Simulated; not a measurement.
```
CELL_PARAMETERS angstrom
      2.91945     0.00000     0.00000
     -1.45973     2.52832     0.00000
      0.00000     0.00000    14.62167
ATOMIC_POSITIONS crystal
  Au 0.00000 0.00000 0.00000
  Au 0.66667 0.33333 0.16649
  Au 0.33333 0.66667 0.33291
  Au 0.66667 0.33333 0.50000
  Au 0.33333 0.66667 0.66709
  Au 0.66667 0.33333 0.83351
```

Computed with PBE (plane waves to 420 eV, PAW). No spin–orbit coupling. Its k-point mesh 27×27×8, Fermi–Dirac width 0.1 eV.

**Question.** Which polytype is this, and how does it compare with the cubic form?

**Answer.** Au 6H (hchhhc), stacking ACBCBC, hexagonality 67 %, space group P-6m2 (a stacking that need not occur in nature); +3 meV/atom against 3C, layer spacing over a = 0.8347 (ideal 0.8165).
